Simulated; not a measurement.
**fcc Al (1 1 1) on wurtzite GaN (0 0 1), 1 Ti added to 3 surface sites at each interface (film strained to the substrate, faces as cut)**

A periodic stack without vacuum, fcc Al (1 1 1) on wurtzite GaN (0 0 1), 1 Ti added to 3 surface sites at each interface (film strained to the substrate, faces as cut): substrate slab Ga18N18, film Al16Ti2, surface cells [[-1, 1], [-1, -2]] and [[0, -2], [2, 0]], film strained by -2.5 and -2.5 %, faces Ga/N and Al/Al as cut (like faces can put a slab off its formula).

The start was prepared with a machine-learned potential, and the result is one local minimum, with the in-plane cell held and forces under 0.04 eV/Å; the film can end far from its bulk form.

All values below come from PBE (plane waves to 420 eV, PAW). Scalar-relativistic, without spin–orbit coupling; the runs are not spin-polarised; PBE gaps are too small against experiment. Its k-point mesh 6×6×1, Fermi–Dirac width 0.05 eV.

```
Property                                                                                                                  Value
--------------------------------------------------------------------------------  ---------------------------------------------
interface area                                                                                                          26.9 Å²
period                                                                                                                  28.73 Å
gaps between the outermost planes at the two interfaces                                                         0.65 and 0.40 Å
Ga–Ti contacts across the interfaces within 1.22 times the sum of covalent radii                                 7, mean 2.91 Å
Al–N contacts across the interfaces within 1.22 times the sum of covalent radii                                  6, mean 1.97 Å
Al–Ga contacts across the interfaces within 1.22 times the sum of covalent radii                                 4, mean 2.87 Å
N–Ti contacts across the interfaces within 1.22 times the sum of covalent radii                                  3, mean 2.00 Å
estimate of the barrier                                                           withheld, since the two interfaces are unlike
slope of the mean potential energy in the substrate                                                              -5.1 MV/cm × e
```

```yaml
crystal:
  lattice:
    - [5.57434, -0.00022, -0.05057]
    - [-2.78725, 4.82774, -0.00537]
    - [0.66427, -2.07181, 28.73466]
  atoms:
    - { symbol: Ga, position: [0.98183, 0.39650, 0.02932] }
    - { symbol: Ga, position: [0.26478, 0.96479, 0.02947] }
    - { symbol: Ga, position: [0.61682, 0.65421, 0.97081] }
    - { symbol: Ga, position: [0.31606, 0.39831, 0.11683] }
    - { symbol: Ga, position: [0.63887, 0.04349, 0.11682] }
    - { symbol: Ga, position: [0.95959, 0.72129, 0.11788] }
    - { symbol: N, position: [0.96634, 0.37524, 0.09522] }
    - { symbol: N, position: [0.30190, 0.04607, 0.09537] }
    - { symbol: N, position: [0.63506, 0.71072, 0.09524] }
    - { symbol: N, position: [0.31444, 0.41806, 0.18635] }
    - { symbol: N, position: [0.64942, 0.08798, 0.18634] }
    - { symbol: N, position: [0.98442, 0.75310, 0.18678] }
    - { symbol: Ga, position: [0.98635, 0.42932, 0.20857] }
    - { symbol: Ga, position: [0.32040, 0.09740, 0.20855] }
    - { symbol: Ga, position: [0.65209, 0.76317, 0.20807] }
    - { symbol: Ga, position: [0.33471, 0.47285, 0.29963] }
    - { symbol: Ga, position: [0.66783, 0.13904, 0.29962] }
    - { symbol: Ga, position: [0.00090, 0.80589, 0.29957] }
    - { symbol: N, position: [0.99762, 0.46228, 0.27774] }
    - { symbol: N, position: [0.33104, 0.12916, 0.27774] }
    - { symbol: N, position: [0.66412, 0.79556, 0.27744] }
    - { symbol: N, position: [0.34586, 0.50509, 0.36884] }
    - { symbol: N, position: [0.67911, 0.17151, 0.36883] }
    - { symbol: N, position: [0.01231, 0.83822, 0.36884] }
    - { symbol: Ga, position: [0.01601, 0.51512, 0.39082] }
    - { symbol: Ga, position: [0.34934, 0.18194, 0.39077] }
    - { symbol: Ga, position: [0.68261, 0.84855, 0.39083] }
    - { symbol: Ga, position: [0.36403, 0.55820, 0.48226] }
    - { symbol: Ga, position: [0.69713, 0.22380, 0.48218] }
    - { symbol: Ga, position: [0.03164, 0.89189, 0.48208] }
    - { symbol: N, position: [0.02721, 0.54737, 0.46007] }
    - { symbol: N, position: [0.36081, 0.21464, 0.45998] }
    - { symbol: N, position: [0.69389, 0.88075, 0.46003] }
    - { symbol: N, position: [0.36998, 0.59117, 0.55213] }
    - { symbol: N, position: [0.70761, 0.25015, 0.55190] }
    - { symbol: N, position: [0.04809, 0.93006, 0.55155] }
    - { symbol: Al, position: [0.03626, 0.64411, 0.65544] }
    - { symbol: Al, position: [0.77004, 0.96640, 0.65536] }
    - { symbol: Al, position: [0.04478, 0.26815, 0.57554] }
    - { symbol: Al, position: [0.37798, 0.93509, 0.57622] }
    - { symbol: Al, position: [0.39982, 0.32419, 0.65633] }
    - { symbol: Al, position: [0.72741, 0.30319, 0.72371] }
    - { symbol: Al, position: [0.39701, 0.71040, 0.72328] }
    - { symbol: Al, position: [0.11067, 0.03700, 0.73388] }
    - { symbol: Al, position: [0.57003, 0.05884, 0.80972] }
    - { symbol: Al, position: [0.08384, 0.07413, 0.83134] }
    - { symbol: Al, position: [0.58667, 0.56234, 0.79782] }
    - { symbol: Al, position: [0.07517, 0.54219, 0.79841] }
    - { symbol: Al, position: [0.81916, 0.55201, 0.87880] }
    - { symbol: Al, position: [0.37500, 0.65113, 0.87864] }
    - { symbol: Al, position: [0.10906, 0.13138, 0.93016] }
    - { symbol: Al, position: [0.61102, 0.14139, 0.94912] }
    - { symbol: Ti, position: [0.71284, 0.60118, 0.57474] }
    - { symbol: Ti, position: [0.11332, 0.64779, 0.95675] }
```
